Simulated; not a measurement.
# A computed series for Ti: response to strain

Take Ti in the hcp (Mg type) structure (space group P6_3/mmc, No. 194; a = 2.940 Å, c = 4.654 Å; relaxed with 0.1 eV smearing) as the base. Axes: x lies along a and z along c of the hexagonal cell.

Strains are applied to the cell and any free atomic positions relax.

Level of theory: PBE, without spin-orbit coupling.

Notes on the quantities. energy relative to the base: free energy F.

| case | energy relative to the base | volume per atom |
|---|---|---|
| base | 0 meV/atom | 17.42 Å³ |
| tensor shear ε_xz = +0.86 % | +0.6 meV/atom | 17.42 Å³ |
| tensor shear ε_xz = +1.71 % | +2.5 meV/atom | 17.41 Å³ |
| tensor shear ε_xz = +1.43 % | ___ | 17.41 Å³ |
| tensor shear ε_xz = +0.57 % | +0.3 meV/atom | 17.42 Å³ |
| tensor shear ε_xz = +2.00 % | +3.4 meV/atom | 17.41 Å³ |
| tensor shear ε_xz = +0.29 % | +0.1 meV/atom | 17.42 Å³ |
| tensor shear ε_xz = +1.14 % | +1.1 meV/atom | 17.41 Å³ |

### Question
Some entries are withheld; estimate them.

### Answer

- tensor shear ε_xz = +1.43 %, energy relative to the base: +1.8 meV/atom

No phonon test of stability was made. The final runs are not spin-polarised.
